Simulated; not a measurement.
Take an 8-atom supercell of Ge in the diamond structure (space group Fd-3m, No. 227; a = 5.762 Å) at its relaxed geometry as the base.

The values are results of PBE (plane waves to 420 eV, PAW, no spin-orbit coupling), not measurements.

One neutral defect a cell, atoms relaxed at fixed cell.

One change was made to it. Results:

The largest displacement of a host atom from its site in the perfect cell amounts to 0.09 Å; the pressure goes from zero to 3.9 GPa.

Which of these changes matches the shifts?
(A) Sn on a Ge site
(B) Ni on a Ge site
(C) Ge vacancy
(D) Ge interstitial (started 2.35 Å from the nearest host atom), symmetric start

A, Sn on a Ge site. For comparison, the pressure in the other runs: Ge vacancy gives -0.8 GPa; Ge interstitial (started 2.35 Å from the nearest host atom), symmetric start gives 9.9 GPa; Ni on a Ge site gives -3.0 GPa.

The magnetic state is the one reached from the starting moments; the real material's order can differ, and small cells can't hold many antiferromagnetic ones. The cell is small, so the values are those of an ordered compound at a high defect concentration; dilute-limit values will differ. Defects with a symmetric start kept the site's symmetry and may sit on a saddle; the others started slightly shaken. Starting moments died away, wholly or in part, for Ni on a Ge site; another magnetic solution may exist. Spin-polarised in the final run: Ni on a Ge site; the other runs are not.

The program is an electronic-structure code.
